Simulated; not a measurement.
Starting geometry of a relaxation of a model of amorphous Al28O47P2, as a machine-learned potential (CHGNet) left it. It is a model cell: composition and starting density were chosen by hand, and all elements were melted together.

```xyz
77
Lattice="9.5268 0.0000 0.0000 0.0000 9.5268 0.0000 0.0000 0.0000 9.5268" Properties=species:S:1:pos:R:3 pbc="T T T"
Al     0.9716     2.9909     8.4359
Al     1.6624     1.0564     1.6046
Al     5.8801     5.3498     7.2541
Al     6.4456     3.9346     4.7949
Al     8.5845     4.8145     8.6550
Al     6.8701     2.7322     8.0584
Al     3.7818     5.4307     5.1655
Al     1.2992     6.4280     8.3977
Al     4.2540     3.0908     7.1288
Al     4.0306     1.7531     3.6844
Al     2.2289     1.8492     5.9374
Al     0.7137     8.6223     6.1932
Al     8.4494     5.5478     2.2987
Al     7.0839     1.5655     2.8450
Al     7.2523     0.7788     5.7132
Al     5.7866     5.5923     2.6792
Al     8.6511     8.1055     8.6491
Al     0.5781     1.2699     3.9475
Al     3.9141     9.0794     0.0896
Al     8.4304     6.2426     5.9614
Al     5.4586     2.0290     0.7926
Al     8.7068     8.4969     3.5705
Al     6.3117     8.1258     1.5018
Al     3.7084     7.3551     7.2346
Al     1.1413     7.8529     1.6798
Al     5.0702     8.2536     4.5679
Al     6.0316     8.7965     7.6806
Al     8.8372     2.8189     1.2020
O      2.4139     2.4859     7.5542
O      5.5520     7.3034     3.1971
O      9.2312     7.5453     5.1301
O      6.7879     2.1025     4.5595
O      7.2258     2.1908     0.8175
O      2.1909     4.9104     4.7769
O      2.4633     6.6573     1.9060
O      7.3079     9.2581     2.6213
O      8.8859     2.0505     2.7740
O      5.2320     0.3049     0.8915
O      0.4685     7.4486     0.0826
O      0.8726     2.1815     0.5023
O      4.3544     0.1256     3.9644
O      5.0010     2.6282     8.7378
O      9.4019     4.8037     5.7167
O      7.0482     8.4432     9.2161
O      3.9317     7.1691     5.4380
O      4.4319     5.1373     1.3959
O      8.7092     6.4675     7.7385
O      4.1425     9.0524     7.8740
O      8.8542     4.5417     0.8813
O      6.8416     4.5961     8.5267
O      6.8419     5.5915     5.7399
O      3.0382     6.3422     8.9986
O      2.3282     1.8604     2.9994
O      6.0000     3.4058     6.5401
O      1.8586     7.4329     7.0406
O      5.2748     2.3577     2.5213
O      0.9568     4.7417     8.4394
O      7.2253     4.5991     3.2650
O      4.9177     4.6952     4.0929
O      0.3176     4.5402     3.2109
O      9.2957     7.1042     2.5958
O      3.7951     2.3971     5.4132
O      5.4474     7.0068     7.6604
O      2.3231     9.2143     0.7692
O      9.2674     9.2255     7.4933
O      8.7294     2.9945     8.1025
O      6.3364     8.7467     5.7882
O      0.9174     2.7648     5.0197
O      7.0093     6.4084     1.5160
O      4.0697     4.9075     6.8779
O      0.7043     9.3688     2.6706
O      1.6360     0.3515     5.3410
O      4.5721     7.5517     0.8112
O      8.7238     0.3945     4.7770
O      6.7776     1.0211     7.4160
P      0.8077     4.3206     4.6085
P      3.6154     6.3299     0.9437
```

All values below come from PBE, scalar-relativistic without spin-orbit coupling (plane waves to 420 eV, PAW). Sampling: the zone centre alone; Fermi-Dirac width 0.02 eV; no spin polarisation. The cell may change its volume and shape.

Bonds are counted up to Al-Al 2.66 Å, Al-O 2.48 Å, Al-P 2.51 Å, O-O 1.58 Å, O-P 2.08 Å, P-P 2.50 Å. Two cations that share two anions don't count as bonded, nor two that share one unless they lie closer than Al-Al 2.59 Å, Al-P 2.44 Å, P-P 2.29 Å.

Task: What does the relaxation do?

Result: The energy falls by 13 meV/atom in 10 steps, and the largest force component goes from 0.28 to 0.021 eV/Å. The run converged. The volume changes by +3.8 %, to 897.7 Å³ (the energy change holds a step of up to some meV/atom where a fresh plane-wave basis is taken at the new cell). Stress components of up to 0.0 GPa stay. Mean coordination at one set of cut-offs (metal atoms count anions alone where O, N, F or Cl are present): Al 4.68 to 4.68, O 2.96 to 2.96, P 4.00 to 4.00.

Task: How do the atoms move (Å, apart from the cell's own change and a common shift)?

Result: 
| atom | dx | dy | dz |
|---|---|---|---|
| O46 | 0.02 | 0.08 | 0.14 |
| O33 | -0.01 | -0.02 | 0.14 |
| O65 | -0.06 | -0.11 | -0.08 |
| O66 | -0.02 | -0.02 | 0.14 |
| O34 | -0.04 | 0.06 | 0.11 |
| O52 | -0.01 | -0.10 | 0.08 |
| O42 | 0.05 | -0.09 | -0.07 |
| Al16 | 0.00 | 0.10 | 0.06 |
| O50 | -0.02 | -0.09 | -0.07 |
| Al17 | -0.03 | -0.10 | -0.03 |
| Al6 | 0.01 | -0.04 | -0.10 |
| O56 | -0.07 | -0.07 | -0.04 |
| Al9 | 0.04 | -0.05 | -0.08 |
| O58 | 0.00 | 0.08 | 0.06 |
| O60 | 0.02 | 0.09 | 0.01 |
| O72 | -0.04 | 0.05 | 0.07 |
| O49 | -0.08 | 0.01 | 0.03 |
| O54 | 0.02 | -0.04 | -0.07 |
| O75 | 0.03 | -0.01 | -0.08 |
| O70 | 0.05 | -0.07 | -0.01 |
| O69 | -0.02 | 0.07 | 0.03 |
| Al24 | 0.01 | 0.07 | -0.04 |
| O59 | 0.00 | 0.05 | 0.06 |
| O43 | -0.06 | -0.04 | -0.03 |
| O32 | 0.05 | 0.02 | -0.05 |
| O64 | 0.01 | 0.07 | -0.02 |
| Al8 | 0.04 | -0.03 | 0.06 |
| O53 | -0.02 | -0.06 | 0.03 |
| O41 | 0.00 | 0.00 | 0.07 |
| Al22 | 0.05 | 0.02 | -0.04 |
| O37 | 0.06 | 0.03 | -0.01 |
| Al14 | 0.07 | 0.00 | -0.01 |
| Al28 | 0.02 | -0.01 | -0.06 |
| O74 | 0.00 | -0.02 | -0.06 |
| O30 | -0.02 | 0.06 | -0.01 |
| Al15 | 0.02 | -0.03 | -0.05 |
| O73 | -0.02 | 0.02 | -0.05 |
| O40 | 0.04 | 0.03 | 0.03 |
| Al5 | -0.04 | -0.03 | 0.02 |
| Al23 | 0.01 | 0.06 | 0.00 |
| O47 | -0.04 | -0.04 | 0.00 |
| P77 | 0.00 | 0.03 | 0.04 |
| Al2 | 0.02 | -0.03 | 0.04 |
| O55 | 0.03 | 0.01 | 0.04 |
| O29 | -0.04 | -0.01 | -0.02 |
| O57 | -0.05 | -0.01 | 0.00 |
| P76 | -0.01 | 0.04 | 0.02 |
| Al18 | 0.02 | 0.04 | 0.01 |
| O39 | 0.02 | -0.04 | -0.01 |
| Al19 | -0.01 | 0.04 | -0.02 |
| O61 | -0.03 | 0.03 | -0.02 |
| O44 | 0.00 | -0.01 | -0.04 |
| O68 | 0.01 | 0.03 | -0.03 |
| Al3 | -0.02 | 0.03 | -0.03 |
| O35 | 0.02 | 0.04 | 0.01 |
| O62 | -0.02 | -0.04 | 0.01 |
| O38 | 0.00 | -0.02 | -0.04 |
| O71 | 0.02 | -0.03 | -0.02 |
| O63 | -0.03 | -0.01 | -0.01 |
| O51 | 0.01 | 0.03 | 0.02 |
| Al12 | -0.03 | -0.02 | -0.01 |
| Al13 | -0.02 | 0.02 | -0.02 |
| Al26 | 0.03 | -0.02 | -0.01 |
| Al21 | 0.01 | -0.03 | 0.00 |
| Al10 | -0.02 | -0.02 | 0.02 |
| Al4 | 0.02 | 0.02 | 0.01 |
| Al11 | -0.02 | 0.01 | 0.02 |
| Al27 | 0.00 | 0.00 | -0.03 |
| Al20 | 0.02 | -0.02 | 0.00 |
| Al7 | -0.01 | 0.01 | 0.02 |
| O31 | 0.02 | -0.01 | -0.01 |
| Al1 | 0.02 | 0.01 | 0.00 |
| O48 | 0.02 | -0.01 | -0.01 |
| Al25 | -0.01 | -0.01 | -0.01 |
| O36 | 0.02 | 0.01 | 0.00 |
| O45 | 0.01 | -0.01 | 0.00 |
| O67 | 0.00 | 0.00 | 0.01 |
